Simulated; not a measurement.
## Hypothetical fluorite HfSi2 under a change: pressure 7 GPa

Start from HfSi2 in the fluorite structure (space group Fm-3m, No. 225; a = 6.183 Å; a hypothetical phase, not in the database extracts checked).

One thing is altered: a hydrostatic pressure of 7 GPa.

The values are results of plane-wave PAW DFT at the PBEsol level (unnamed code 420 eV), no spin-orbit coupling, not measurements. Γ-centred 13×13×13 mesh, Fermi–Dirac width 0.05 eV.

The density rises by 0.48 g/cm³ (6.59 g/cm³ → 7.07 g/cm³) and the lattice parameter a shrinks by 14.3 pm to 604.0 pm. The enthalpy H = E + PV relative to the base's energy amounts to +0.83 eV/atom and the band gap remains zero.

Load acts through the strain it causes; cell and atoms are relaxed under it. No phonon test of stability was made. Competing high-pressure phases were not computed. The final runs are not spin-polarised. The density of states at the Fermi level is moderate, 0.74 states/eV per atom at 7 GPa.
